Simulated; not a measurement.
# Cl on the 1x1 (0001) surface of corundum (cut with top plane Al), one in a 1x1 cell, started at the site 'top Al'

Host crystal: corundum, with a band gap (PBE, scalar-relativistic without spin-orbit coupling).

All values below come from r2SCAN, at the PBE geometry and the start's symmetry (plane waves to 500 eV, PAW).

Model: 21-atom slab, 6.7 Å thick at the start under the adsorbate (thin: gaps and levels are the slab's own), 6x6x1 mesh, Fermi-Dirac 0.01 eV, dipole correction, single point; on the structure that PBE left under its start's symmetry; spin-polarised, ending with 1.0 μB a cell; orders that need a larger cell were not tried, no spin-orbit, no U, no dispersion correction. The slab shows no gap over 0.04 eV on its mesh. The program's check for a lower electronic state was not made. It is one chosen start, not shown to be the lowest state of the adsorbate.

adsorption energy against ½ Cl2(g) at the same level: -0.27 eV
change of the step from the bottom to the top vacuum level, against the clean slab: 2.04 eV
height of the binding atom over the mean of the host atoms within 0.3 Å of the top one: 2.135 Å
nearest host atoms of the binding atom: Al at 2.13 Å, O at 3.28 Å, O at 3.28 Å

A negative adsorption energy means that the adsorbate is more stable on the surface than in its reference.
